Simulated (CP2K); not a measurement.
**Worked example: self-consistent single point of Li3N (P1, 4 atoms in the cell) in CP2K**

Method: PBE, GPW, DZVP-MOLOPT-SR-GTH basis, GTH-PBE potentials (GTH_POTENTIALS) run with CP2K.

Input:

```
&GLOBAL
  PROJECT scf
  RUN_TYPE ENERGY_FORCE
  PRINT_LEVEL LOW
&END GLOBAL
&FORCE_EVAL
  METHOD Quickstep
  STRESS_TENSOR ANALYTICAL
  &DFT
    BASIS_SET_FILE_NAME BASIS_MOLOPT
    POTENTIAL_FILE_NAME GTH_POTENTIALS
    &QS
      METHOD GPW
      EPS_DEFAULT 1E-10
    &END QS
    &MGRID
      CUTOFF 400
      REL_CUTOFF 60
      NGRIDS 4
    &END MGRID
    &SCF
      SCF_GUESS ATOMIC
      EPS_SCF 1E-6
      MAX_SCF 100
      ADDED_MOS 4
      &DIAGONALIZATION
        ALGORITHM STANDARD
      &END DIAGONALIZATION
      &MIXING
        METHOD BROYDEN_MIXING
        ALPHA 0.4
        NBUFFER 12
      &END MIXING
    &END SCF
    &KPOINTS
      SCHEME MONKHORST-PACK 7 7 5
    &END KPOINTS
    &XC
      &XC_FUNCTIONAL PBE
      &END XC_FUNCTIONAL
    &END XC
    &PRINT
      &MO
        EIGENVALUES T
        OCCUPATION_NUMBERS T
        NDIGITS 8
        FILENAME mo
        &EACH
          QS_SCF 0
        &END EACH
        ADD_LAST NUMERIC
      &END MO
      &MULLIKEN OFF
      &END MULLIKEN
    &END PRINT
  &END DFT
  &SUBSYS
    &CELL
      ABC 3.60973000 3.60973010 3.85464000
      ALPHA_BETA_GAMMA 90.00000000 90.00000000 119.99999905
      PERIODIC XYZ
    &END CELL
    &COORD
      SCALED
      Li       0.01548900    -0.00932700     0.50528700
      Li       0.32825500     0.67960200    -0.00394400
      Li       0.65301100     0.32428900     0.01319500
      N        0.00324400     0.00543600    -0.01453700
    &END COORD
    &KIND Li
      BASIS_SET DZVP-MOLOPT-SR-GTH-q3
      POTENTIAL GTH-PBE-q3
    &END KIND
    &KIND N
      BASIS_SET DZVP-MOLOPT-SR-GTH-q5
      POTENTIAL GTH-PBE-q5
    &END KIND
  &END SUBSYS
  &PRINT
    &FORCES ON
    &END FORCES
    &STRESS_TENSOR ON
    &END STRESS_TENSOR
  &END PRINT
&END FORCE_EVAL
```

Output, abridged:

```
 GLOBAL| Method name                                                        CP2K
 GLOBAL| Project name                                                        scf
 GLOBAL| Run type                                                   ENERGY_FORCE

 TOTAL NUMBERS AND MAXIMUM NUMBERS

  Total number of            - Atomic kinds:                                   2
                             - Atoms:                                          4
                             - Shell sets:                                     4
                             - Shells:                                        17
                             - Primitive Cartesian functions:                 20
                             - Cartesian basis functions:                     32
                             - Spherical basis functions:                     31

  Maximum angular momentum of- Orbital basis functions:                        2
                             - Local part of the GTH pseudopotential:          6
                             - Non-local part of the GTH pseudopotential:      0

 SCF PARAMETERS         Density guess:                                    ATOMIC
                        max_scf:                                             100
                        max_diis:                                              4
                        eps_scf:                                        1.00E-06
                        eps_diis:                                       1.00E-01
                        eps_eigval:                                     1.00E-05
                        level_shift [a.u.]:                             0.000000
                        added MOs                                         4    0
                        Mixing method:                            BROYDEN_MIXING
                                                charge density mixing in g-space
                        No outer SCF

 Extrapolation method: initial_guess

 Number of electrons:                                                         14
 Number of occupied orbitals:                                                  7
 Number of molecular orbitals:                                                11

 Number of orbital functions:                                                 31
 Number of independent orbital functions:                                     31

 SCF WAVEFUNCTION OPTIMIZATION

  Step     Update method      Time    Convergence         Total energy    Change
     1 NoMix/Diag. 0.40E+00      -     0.65951773       -32.7661603496 -3.28E+01
     2 Broy./Diag. 0.40E+00      -     0.68381703       -30.7080761926  2.06E+00
     3 Broy./Diag. 0.40E+00      -     0.18972675       -33.0798056646 -2.37E+00
     4 Broy./Diag. 0.40E+00      -     0.09253132       -32.3416859136  7.38E-01
     5 Broy./Diag. 0.40E+00      -     0.03746744       -32.4883427241 -1.47E-01
     6 Broy./Diag. 0.40E+00      -     0.00313440       -32.4047720788  8.36E-02
     7 Broy./Diag. 0.40E+00      -     0.00079540       -32.4134500292 -8.68E-03
     8 Broy./Diag. 0.40E+00      -     0.00006014       -32.4120478432  1.40E-03
     9 Broy./Diag. 0.40E+00      -     0.00000509       -32.4120470846  7.59E-07
    10 Broy./Diag. 0.40E+00      -     0.00000729       -32.4120336439  1.34E-05
    11 Broy./Diag. 0.40E+00      -     0.00000061       -32.4120568055 -2.32E-05

  *** SCF run converged in    11 steps ***

  Electronic density on regular grids:        -13.9999999990        0.0000000010
  Core density on regular grids:               13.9999999981       -0.0000000019
  Total charge density on r-space grids:       -0.0000000009
  Total charge density g-space grids:          -0.0000000009

  Overlap energy of the core charge distribution:               0.00000000004894
  Self energy of the core charge distribution:                -43.89201728448217
  Core Hamiltonian energy:                                      8.34855937664778
  Hartree energy:                                              11.30202584118251
  Exchange-correlation energy:                                 -8.17062473885113

  Total energy:                                               -32.41205680545407

 ENERGY| Total FORCE_EVAL ( QS ) energy [hartree]            -32.412056496671632

 FORCES| Atomic forces [hartree/bohr]
 FORCES|   Atom     x               y               z               |f|
 FORCES|      1 -4.33351916E-03  1.58444703E-03 -9.80550638E-03   1.08368730E-02
 FORCES|      2  4.46671959E-03 -7.60769728E-03 -3.45190468E-03   9.47334617E-03
 FORCES|      3  2.69914939E-03  7.35382059E-03 -2.99935397E-03   8.38809924E-03
 FORCES|      4 -2.85344512E-03 -1.57060605E-03  1.56344266E-02   1.59701048E-02
 FORCES| Sum    -2.10952964E-05 -2.40035709E-04 -6.22338422E-04
 FORCES| Total atomic force                                       6.67358423E-04

 STRESS| Analytical stress tensor [bar]
 STRESS|                        x                   y                   z
 STRESS|      x        1.18754707788E+04   1.85142209239E+03  -1.18426983318E+03
 STRESS|      y        1.85142209239E+03   3.32040936064E+04   1.89104271586E+03
 STRESS|      z       -1.18426983318E+03   1.89104271586E+03   2.20667136342E+04
 STRESS| 1/3 Trace                                             2.23820926731E+04
```

The run converged in 11 iterations.

The starting cell comes from a database of computed structures (which also holds hypothetical and non-ambient phases and stackings), without a prior relaxation at this level. Its atoms were displaced at random from the sites of space group no. 191. Values carry the incompleteness of an atom-centred basis.

Cost on one core of a shared machine: roughly 90 s.
